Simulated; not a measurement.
Inside the gap of an insulator the Bloch states are evanescent, with a wavenumber k + iκ along the transport direction.

Input:

```
BN
1.0
    4.33991     0.00000     0.00000
    0.00000     6.66291     0.00000
    2.16996     0.00000     1.25282
B N
2 2
Cartesian
  0.00000   4.99718   0.00000
  0.00000   1.66573   0.00000
  1.44664   1.66573   0.00000
  2.89327   4.99718   0.00000
```

Space group of this cell: P6_3/mmc. Its flat layers are stacked with boron over boron and nitrogen over ring centres, unlike ordinary hexagonal BN, where boron sits over nitrogen. The cell was relaxed by PBE-D3(BJ); by r2SCAN its mean pressure is -1.3 GPa.

Transport runs along the normal of the first two printed cell vectors, the (110) plane of the conventional cell.

No gap correction and no spin-orbit coupling; mid-gap values are interpolated between computed energies.

Problem. Estimate the band gap and the smallest decay constant κ at mid-gap that r2SCAN returns for this system.

Solution. Gap 4.20 eV on a 24×6×24 mesh; κ = 0.334 1/Å, at the zone centre.
